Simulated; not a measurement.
## GaAs under a change: x(Al) = 0.667, 6 atoms, Imm2

Start from GaAs in the zinc blende structure (space group F-43m, No. 216; a = 5.7461 Å).

The other end (x = 1) is AlAs in the zinc blende structure (space group F-43m, No. 216): 23.49 Å³/atom, gap 1.50 eV (indirect).

One thing is altered: a fraction x = 0.667 of the Ga sites is given to Al, ordered in a cell of 6 atoms (starting symmetry Imm2) and fully relaxed.

Calculations: PBE (PAW; 420 eV plane waves; spin-orbit coupling left out), earlier PAW set. k-mesh 10×10×10 (Γ-centred); smearing 0.05 eV (Fermi–Dirac).

The volume per atom drops by 0.14 Å³, from 23.71 Å³ to 23.57 Å³ and the density decreases by 0.97 g/cm³ (5.06 g/cm³ → 4.09 g/cm³). The shortest interatomic distance shrinks by 0.008 Å, from 2.488 Å to 2.480 Å and the band gap goes up by 1.05 eV, from 0.16 eV to 1.21 eV. The gap character (in this cell's own zone, which can be folded) remains direct at Γ and the valence-band top at Γ (three highest levels, from the VBM) changes from 0.00, 0.00, 0.00 eV to 0.00, 0.00, -0.01 eV. The mixing energy is +3 meV/atom and the deviation of the volume from the linear (Vegard-type) interpolation is 0.0 %. The bowing parameter b of this ordering, from Eg = [1−x] Eg[0] + x Eg[1] − b x [1−x], comes out as -0.7 eV (it mixes direct gaps at x = 0 and in this cell with the indirect gap of AlAs, so it is not the bowing of the direct gap) and the mean first-shell distances is Ga–As 2.489 Å (end compound 2.488 Å), Al–As 2.480 Å (end compound 2.480 Å).

These are small ordered cells, not random alloys; other orderings at the same x differ. No phonon test of stability was made. A zero or small gap of GaAs can be the functional's error rather than a property of the material. Real AlGaAs alloys this rich in Al have an indirect gap, unlike this cell in PBE. k-point labels follow each cell's own Brillouin zone.
